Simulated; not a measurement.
**How a calculation on GeO2 (P3_221, 9 atoms in the cell) responds to its settings**

```yaml
crystal:
  lattice:
    - [5.03105, 0.00000, 0.00000]
    - [-2.51552, 4.35702, 0.00000]
    - [0.00000, 0.00000, 5.73326]
  atoms:
    - { symbol: Ge, position: [0.55154, 0.55154, 0.50000] }
    - { symbol: Ge, position: [0.44846, 0.00000, 0.16667] }
    - { symbol: Ge, position: [0.00000, 0.44846, 0.83333] }
    - { symbol: O, position: [0.30593, 0.39511, 0.74468] }
    - { symbol: O, position: [0.60489, 0.91082, 0.41135] }
    - { symbol: O, position: [0.08918, 0.69407, 0.07801] }
    - { symbol: O, position: [0.39511, 0.30593, 0.25532] }
    - { symbol: O, position: [0.91082, 0.60489, 0.58865] }
    - { symbol: O, position: [0.69407, 0.08918, 0.92199] }
```

Base run A: PBEsol, PAW files made with PBE run with an electronic-structure code, self-consistent single point.

Its settings: kpoints.mp_grid.grid = 4 4 3; hamiltonian.xc = pbesol; hamiltonian.pseudopotentials = {kind: paw} (the program's default PAW files); scf.occupations.method = fixed.

The starting cell comes from a database of computed structures (which also holds hypothetical and non-ambient phases and stackings), without a prior relaxation at this level. Its lattice was rescaled by a random factor within 2.5 % of one. In the base run, with a pressure of about -3 GPa the cell is away from its equilibrium volume at this level. The program's pressure includes its estimate of the finite-basis (Pulay) stress.

ΔF is the free energy per atom less that of run A. 

Runs:
- B: scf.mixing.preconditioner: default (the program chose Resta) → none
- C: scf.mixing.preconditioner: default (the program chose Resta) → kerker
- D: scf.mixing.preconditioner: default (the program chose Resta) → kerker_dos
- E: scf.mixing.preconditioner: default (the program chose Resta) → resta; scf.mixing.eps_inf: default → 3
- F: scf.mixing.preconditioner: default (the program chose Resta) → local_kerker
- G: scf.mixing.preconditioner: default (the program chose Resta) → kerker; scf.mixing.q_tf: default → 0.2
- H: scf.mixing.preconditioner: default (the program chose Resta) → kerker; scf.mixing.q_tf: default → 0.5
- I: scf.mixing.preconditioner: default (the program chose Resta) → kerker; scf.mixing.q_tf: default → 1.5

```csv
run,ΔF (meV/atom),pressure (GPa),largest force (eV/Å),gap on the mesh (eV),iterations
A,0.00,-3.13,0.199,3.180,9
B,0.00,-3.13,0.199,3.180,8
C,0.00,-3.13,0.199,3.180,11
D,0.00,-3.13,0.199,3.180,11
E,0.00,-3.13,0.199,3.180,9
F,0.00,-3.13,0.199,3.180,8
G,0.00,-3.13,0.199,3.180,8
H,0.00,-3.13,0.199,3.180,8
I,0.00,-3.13,0.199,3.180,8
```

Runs B, C, D, E, F, G, H, I ended on the same solution as A (within 1 meV/atom). The fewest iterations to that state were 8 (B, F, G, H, I); the most were 11.

Left out of this page: 1 run of the series failed or unconverged.

Keys are those of the program.
